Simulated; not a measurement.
Troubleshooting the program: a failed run on TiTe (Fm-3m, 2 atoms in the cell). The aim is a self-consistent single point with DFT, revPBE, plane waves, default PAW files made with PBE.

The input file:

Input:
```yaml
crystal:
  lattice:
    - [0.00000000, 2.93867800, 2.93867800]
    - [2.93867800, 0.00000000, 2.93867800]
    - [2.93867800, 2.93867800, 0.00000000]
  atoms:
    - { symbol: Te, position: [0.00000000, 0.00000000, 0.00000000] }
    - { symbol: Ti, position: [0.50000000, 0.50000000, 0.50000000] }
basis:
  ecutwfc: 40
kpoints:
  mp_grid: { grid: [10, 10, 10] }
hamiltonian:
  xc: revpbe
  pseudopotentials: { kind: paw }
scf:
  occupations: { method: gaussian, width: 0.272 }
output:
  forces: true
  eigenvalues: true
  stress: true
```

Output (repeated stretches shortened):

```
SCF iter   1: F=—  HF=-8853.901425 eV  |F-HF|=—  |Δ(HF+E_count)|=         —  Δρ=1.31e0  dr2=8.59e2  ethr=1.77e-3  ⟨swp⟩=1.0  Hψ=1361  notcnv=0
all-band conjugate gradients solve this SCF's bands
preconditioner: auto → LDOS
SCF iter   2: F=—  HF=-8220.001186 eV  |F-HF|=—  |Δ(HF+E_count)|=    6.34e2  Δρ=6.45e-2  dr2=2.64e0  ethr=1.77e-3  ⟨swp⟩=3.2  Hψ=3741  notcnv=0
   [... lines left out ...]
SCF iter   8: F=—  HF=-8217.977702 eV  |F-HF|=—  |Δ(HF+E_count)|=   5.99e-6  Δρ=2.26e-5  dr2=3.51e-7  ethr=1.45e-8  ⟨swp⟩=2.0  Hψ=1122  notcnv=0
SCF iter   9: F=-8217.977702 eV  HF=-8217.977702 eV  |F-HF|=3.37e-8  |Δ(HF+E_count)|=   1.81e-7  Δρ=7.17e-6  dr2=3.62e-8  ethr=3.57e-10  ⟨swp⟩=3.9  Hψ=2676  notcnv=0
the search or the solves at the SCF's close seem to have found levels that the self-consistency loop had missed (the run counts 1) …
Error: refused after 9 iterations: one_centre_occupation = 2.45e0 (threshold 2.00e0); read on the Te atom at site 0 (counted from 0), in its partial waves of l = 0. The loop had accepted its state. The figure is how many electrons the atom's PAW partial-wave expansion lays in one spin orbital inside its sphere. Of a state that the partial waves describe, at an atom whose sphere does not reach far into another's, it is at most what a level can hold: about one, and more with the corrected tetrahedra; the threshold leaves room over one. Most likely the run has filled a ghost state, a level that the dataset's projectors bind and the atom lacks (a dataset that is sound under one [...]
```

Task: Find the mistake and give the fix.

Result: The fault is this: a cutoff meant in Ry typed as a bare number, read as eV. A bare number is read in the key's own unit, and eV, Ry (13.6 eV) and Ha (27.2 eV) lie far apart, so the setting ends up far from the one that was meant. To fix it, convert the value to the unit that the key expects. The run ended without a result after 9 iterations.

The sound input it was made from differs as follows (other fixes are possible):
```diff
-basis:
-  ecutwfc: 40
```

With that input, the run converged in 6 iterations: free energy E − TS (on the zero of these files) -9489.6436 eV; Fermi level (on the code's own zero) 11.54 eV; pressure -5.31 GPa (DFT, revPBE, plane waves, default PAW files made with PBE).

On the sound input: the starting cell was generated: these elements placed on a structure prototype, without a prior relaxation; it need not be a known phase or ordering of this composition. Spin-orbit coupling is off. Spin polarisation is off, so a magnetic state, if there is one, cannot be reached. With a pressure of about -5 GPa the cell is away from its equilibrium volume at this level. The program's pressure includes its estimate of the finite-basis (Pulay) stress.
